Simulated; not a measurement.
# TiO2: tensor shear ε_xz = +1.00 %

Base system: TiO$_{2}$ in the rutile structure (space group P4_2/mnm, No. 136; a = 4.548 Å, c = 2.917 Å). Axes: x, y, z lie along a, b, c of the conventional cell.

It is then changed as follows: a pure shear with ε_xz = ε_zx = 0.0100; the atoms relax in the strained cell.

Computed with LDA (PAW; 420 eV plane waves; no spin-orbit coupling). k-mesh 7×7×11 (Γ-centred); smearing 0.05 eV (Fermi–Dirac).

```json
[
 {"quantity": "volume per atom", "base": "10.06 Å³", "changed": "10.06 Å³", "shift": "0.00 Å³"},
 {"quantity": "shortest interatomic distance", "base": "1.928 Å", "changed": "1.922 Å", "shift": "-0.006 Å"},
 {"quantity": "energy relative to the base (free energy F)", "base": "0 meV/atom", "changed": "+1.6 meV/atom", "shift": "+1.6 meV/atom"},
 {"quantity": "pressure (mean of the normal stresses, compression positive)", "base": "0.00 GPa", "changed": "0.02 GPa", "shift": "+0.027 GPa"},
 {"quantity": "band gap", "base": "1.86 eV", "changed": "1.85 eV", "shift": "-0.005 eV"},
 {"quantity": "gap character", "base": "direct at Γ", "changed": "direct at Γ", "shift": "–"},
 {"quantity": "electron mass", "base": "0.52 mₑ along c, 1.1 mₑ across (at Γ)", "changed": "0.51 mₑ nearly along c, 1.1 mₑ across (at Γ)", "shift": "–"},
 {"quantity": "valence-band top at Γ (three highest levels, from the VBM)", "base": "0.00, -0.47, -0.47 eV", "changed": "0.00, -0.45, -0.47 eV", "shift": "–"},
 {"quantity": "stress (xx, yy, zz, yz, xz, xy; compression positive)", "base": "–", "changed": "(0.03, 0.04, 0.00, 0.00, -2.51, 0.00) GPa", "shift": "–"}
]
```

Final structure:

```yaml
crystal:
  lattice:
    - [4.54810, 0.00000, 0.04548]
    - [0.00000, 4.54810, 0.00000]
    - [0.02917, 0.00000, 2.91711]
  atoms:
    - { symbol: Ti, position: [0.00000, 0.00000, 0.00000] }
    - { symbol: Ti, position: [0.50000, 0.50000, 0.50000] }
    - { symbol: O, position: [0.30386, 0.30406, 0.00328] }
    - { symbol: O, position: [0.80386, 0.19594, 0.50328] }
    - { symbol: O, position: [0.19614, 0.80406, 0.49672] }
    - { symbol: O, position: [0.69614, 0.69594, 0.99672] }
```

Effective masses come from finite differences of ±0.01 Å⁻¹. Stability against distortions was not tested. All final runs are without spin polarisation. k-point labels follow each cell's own Brillouin zone.
